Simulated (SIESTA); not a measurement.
**A short convergence ladder for SiC (F-43m, 2 atoms in the cell)**

```
CELL_PARAMETERS angstrom
      0.00000     2.19090     2.19090
      2.19090     0.00000     2.19090
      2.19090     2.19090     0.00000
ATOMIC_POSITIONS crystal
  Si 0.00000 0.00000 0.00000
  C  0.25000 0.25000 0.25000
```

Base method: LDA PW92, numerical atomic orbitals DZP, PseudoDojo LDA standard norm-conserving potentials (rewritten from UPF to PSML) (SIESTA).

Base settings: XC.functional = LDA; XC.authors = PW92; potentials = PseudoDojo LDA standard; PAO.BasisSize = DZP; PAO.EnergyShift = 0.01 Ry; MeshCutoff = 400 Ry; kgrid.MonkhorstPack = 4 4 4; OccupationFunction = FD; ElectronicTemperature = 580.23 K; MaxSCFIterations = 150.

Core times come from one kind of shared machine, to one figure; runs under 30 s give none.

**The size of the supercell around a displaced atom**

On SiC (F-43m, 4 atoms in the cell), and larger cells.

Steps: 2 x 1 x 1 supercell, one C atom moved by 0.02 angstrom along z; 2 x 2 x 1 supercell, one C atom moved by 0.02 angstrom along z; then 2 x 2 x 2 and 3 x 2 x 2. The k-mesh has 2 points along each lengthened axis and 4 along the others. Along the tripled axis this samples more densely than in the smaller cells, so the last step changes the k-sampling as well as the size.

Only quantities that move along the ladder and can be compared are tabulated.

| atoms | largest change of a force by the displacement (eV/Å) | core time / last (rough) |
|---|---|---|
| 4 | 0.4216 | – |
| 8 | 0.4612 | 0.3 |
| 16 | 0.4482 | 0.7 |
| 24 | 0.4646 | 1 |

Smallest size that holds the largest change of a force by the displacement within 0.005 eV/Å: not settled: the last two steps still differ by 0.016 eV/Å, over half the tolerance, so the ladder does not show it.

On the base run: the starting cell has typed, rounded lattice constants, without a prior relaxation at this level. Its lattice was rescaled by up to half a per cent. Values carry the incompleteness of an atom-centred basis. In the base run, with a pressure of about -6 GPa the cell is away from its equilibrium volume at this level.
